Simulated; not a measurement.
Terminations of the (100) surface of germanium, measured from the surface '1 pair of surface atoms bonded, H on every dangling bond'. Atoms come from or go to: C: graphite, Cl: ½ Cl2(g), F: ½ F2(g), Ga: alpha gallium, Ge: germanium, H: ½ H2(g), P: black phosphorus, S: ⅛ S8(g), Si: silicon, Sn: beta tin. ΔE is the energy of forming the row's surface from that one (negative: more stable at these reservoirs); the vacuum level's shift is aligned on the shared bottom. No zero-point or thermal terms. These are constructed structures in small cells; real faces may alloy, dewet or reconstruct in larger ones, and not all known structures of the face are among them. Slabs of about 17 Å with all that they carry, Fermi-Dirac smearing of 0.025 eV. Bottom of the slabs: built like the top, H on every dangling bond, free. Relaxed from the named starts with such symmetry as they have, on meshes of like density; energies extrapolated to zero smearing; no spin-orbit coupling, no U. Spin-polarised runs, if any, are marked in brackets, and their order is one that fits the cell; the others ran without spin. Where a second, spin-polarised start was run, the lower counts. A dash marks a value that is undefined for that row (no clear gap, or no work function of a gapped slab) or was not read reliably on its mesh.

These are PBE (plane waves to 420 eV, PAW) values and carry that method's errors.

```
surface                                                                                                                                                                 atoms added per 1x1  ΔE per 1x1 (eV)  shift of the vacuum level (eV)  work function (eV)
-------------------------------------------------------------------------------------------------------------------------------------------------------------  ----------------------------  ---------------  ------------------------------  ------------------
1 pair of surface atoms bonded, Ga on one of 2 surface atoms (three bonds, no cap there), H on every dangling bond elsewhere                                       +0.5 Ga, -0.5 Ge, -0.5 H                …                           -0.37                   –
1 pair of surface atoms bonded, Si on one of 2 atoms under the surface, H on every dangling bond                                                                           -0.5 Ge, +0.5 Si             0.04                           -0.01                   –
1 pair of surface atoms bonded, F on every dangling bond                                                                                                                         +1 F, -1 H            -2.97                            2.38                   –
1 pair of surface atoms bonded, Sn on one of 2 atoms of the third shell, no caps                                                                                     -0.5 Ge, -1 H, +0.5 Sn             0.52                            0.00                   –
1 pair of surface atoms bonded, Si on one of 2 atoms of the third shell, no caps                                                                                     -0.5 Ge, -1 H, +0.5 Si             0.58                            0.04                   –
1 pair of surface atoms bonded, Sn on one of 2 atoms under the surface, no caps                                                                                      -0.5 Ge, -1 H, +0.5 Sn             0.50                           -0.08                   –
1 pair of surface atoms bonded, C on one of 2 atoms of the third shell, Cl on every dangling bond                                                              +0.5 C, +1 Cl, -0.5 Ge, -1 H             0.28                            1.63                6.14
1 pair of surface atoms bonded, SH on every dangling bond                                                                                                                              +1 S                …                            0.51                   –
1 pair of surface atoms bonded, Sn on one of 2 atoms under the surface, H on every dangling bond (like top atoms buckled by 0.4 Å)                                         -0.5 Ge, +0.5 Sn             0.09                           -0.03                   –
1 pair of surface atoms bonded, Si on one of 2 surface atoms, H on every dangling bond                                                                                     -0.5 Ge, +0.5 Si                …                           -0.01                   –
1 pair of surface atoms bonded, P on one of 2 atoms under the surface, H on every dangling bond (like top atoms buckled by 0.5 Å) [spin start, no net moment]               -0.5 Ge, +0.5 P             0.20                           -0.47                3.52
1 pair of surface atoms bonded, no caps                                                                                                                                                -1 H             0.50                            0.04                   –
```

What belongs in the gaps?


- 1 pair of surface atoms bonded, Ga on one of 2 surface atoms (three bonds, no cap there), H on every dangling bond elsewhere, ΔE per 1x1 (eV): 0.15
- 1 pair of surface atoms bonded, SH on every dangling bond, ΔE per 1x1 (eV): -0.65
- 1 pair of surface atoms bonded, Si on one of 2 surface atoms, H on every dangling bond, ΔE per 1x1 (eV): -0.03
